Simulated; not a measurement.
Short convergence ladders for the (001) slab of SnSe2 (cut from a parent of space group no. 164; 6 atoms in the cell)

```xyz
6
Lattice="3.7986 0.0000 0.0000 -1.8993 3.2897 0.0000 0.0000 0.0000 23.1823" Properties=species:S:1:pos:R:3 pbc="T T T"
Sn     0.0000     0.0000     8.5304
Se     0.0000     2.1931    10.0608
Se     1.8993     1.0966     7.0000
Sn     0.0000     0.0000    14.6519
Se     0.0000     2.1931    16.1823
Se     1.8993     1.0966    13.1215
```

Base method: LDA (PW92), PAW files made with PBE (plane waves).

Base settings: basis.ecutwfc = 420 eV; kpoints.mp_grid.grid = 7 7 1; hamiltonian.xc = lda; hamiltonian.pseudopotentials = {kind: paw} (the program's default PAW files); scf.occupations.method = fermi_dirac; scf.occupations.width = 0.05 eV.

The count of work is k-points × plane waves × bands × iterations; it is no time. 

**The k-point mesh**

Only quantities that move along the ladder and can be compared are tabulated.

```tsv
kpoints.mp_grid.grid	free energy less the last step's (meV/atom)	largest difference of a force vector from the last step's (eV/Å)	count of work / last
2 2 1	643.42	0.386	0.050
3 3 1	148.31	0.200	0.075
4 4 1	39.31	0.071	0.10
5 5 1	11.94	0.027	0.12
6 6 1	4.31	0.012	0.17
7 7 1	1.65	0.006	0.20
9 9 1	0.30	0.001	0.30
10 10 1	0.13	0.001	0.35
12 12 1	0.03	0.000	0.47
14 14 1	0.01	0.000	0.60
16 16 1	0.00	0.000	0.75
19 19 1	0.00	0.000	1.0
```

Coarsest kpoints.mp_grid.grid that holds the free energy within 5 meV/atom of the last step, with all finer ones: 6 6 1, at 0.17 of the last step's count of work; the step before is off by 12 meV/atom.

Coarsest kpoints.mp_grid.grid that holds the forces within 0.005 eV/Å of the last step, with all finer ones: 9 9 1, at 0.30 of the last step's count of work; the step before is off by 0.006 eV/Å.

**The depth of the slab**

On the (001) slab of SnSe2 (cut from a parent of space group no. 164; 3 atoms in the cell), and deeper slabs.

The mesh stays at the base's, so the ladder's end is converged at best in this setting alone.

Only quantities that move along the ladder and can be compared are tabulated.

| atoms | gap on the mesh (eV) | count of work / last |
|---|---|---|
| 3 | 0.914 | 0.058 |
| 6 | 0.830 | 0.20 |
| 9 | 0.786 | 0.38 |
| 12 | 0.748 | 0.69 |
| 15 | 0.727 | 1.0 |

Smallest size that holds the gap on the mesh within 0.05 eV of the last step, with all finer ones: 12; the step before is off by 0.058 eV.

On the base run: the starting cell has typed, rounded lattice constants, without a prior relaxation at this level. The slab is cut from that crystal, and its faces are unrelaxed. Its lattice was rescaled by up to half a per cent. Spin polarisation is off, which suits this closed-shell layered crystal: the cut runs between the layers and breaks no covalent bonds. Another mesh or the band path of the 6-atom cell gives a smaller gap, so the gaps tabulated by depth, all on the 7 7 1 mesh, are not converged in the mesh.

Keys are those of the program.
